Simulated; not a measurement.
Surface energy of the (221) surface of bcc Ta in its 1x1 cell, outermost plane spacing 0.55 Å in the ideal cut, worked from total energies, which count from the potentials' own zero.

Method: LDA, at the PBE geometry (plane waves to 420 eV, PAW).

Set-up: 19 atoms, 10.0 Å thick at the start (thin: gaps and levels are the slab's own); mesh 9x6x1; 0.1 eV smearing; dipole correction on; single point; on the structure that PBE left under its start's symmetry; no spin, no spin-orbit, no U.

```
quantity                                              value
------------------------------------------  ---------------
slab, Ta19                                  -183956.5846 eV
bulk cell, Ta, on the slab's in-plane mesh    -9682.5688 eV
area of one face                                  33.048 Å²
```

Question: What surface energy follows, as the mean over the slab's two faces?

Answer: the slab holds N = 19 bulk cells, so E(slab) − N·E(bulk) = 12.223 eV. Divided by 2A = 66.10 Å² this is 184.9 meV/Å², and with 1 eV/Å² = 16.02 J/m², γ = 2.96 J/m².
